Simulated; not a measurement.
Consider PbS (space group Cmcm, No. 63; a = 4.111 Å, b = 11.626 Å, c = 4.269 Å; a cell from a computed database, its experimental status unchecked; a molecular crystal).

(Cell as relaxed with PBE-D3(BJ).)

Levels (PAW, earlier PAW set): PBE-D3(BJ) (420 eV, without spin-orbit coupling); r2SCAN+rVV10 (500 eV, no spin-orbit coupling).

Each level relaxes its own structure.

```csv
base,PBE-D3(BJ),r2SCAN+rVV10
volume per atom,25.51 Å³,25.81 Å³
band gap,1.06 eV,1.34 eV
```

One thing is altered: an isotropic linear strain of +3.71 %, atoms relaxed at fixed cell.

```csv
quantity,PBE-D3(BJ),r2SCAN+rVV10
energy relative to the base (free energy F),+35 meV/atom,___
gap character,"indirect, T–Y (22 % along) → k = (0.222, 0.222, 0) in the run's primitive reciprocal basis",___
shift of the gap caused by the change,+0.20 eV,___
```

Task: Given the PBE-D3(BJ) results, estimate those of r2SCAN+rVV10.

Result: 
- energy relative to the base (free energy F), r2SCAN+rVV10: +37 meV/atom
- gap character, r2SCAN+rVV10: indirect, T–Y (22 % along) → Σ₀–Γ (30 % along)
- shift of the gap caused by the change, r2SCAN+rVV10: +0.31 eV

PBE-D3(BJ)'s energy relative to the base lies 2.2 meV/atom below r2SCAN+rVV10's; they disagree on the gap character; PBE-D3(BJ)'s shift of the gap caused by the change lies 0.120 eV below r2SCAN+rVV10's. Neither level is exact; r2SCAN+rVV10 is the comparison here, not a measurement.

Spin-orbit coupling, missing from the scalar runs, can matter with Pb. Whether these cells are dynamically stable was not tested. The D3 term's C6 switches between coordination references near this geometry, which can add small steps to energies. This is not the structure that PbS has at room temperature and ambient pressure.
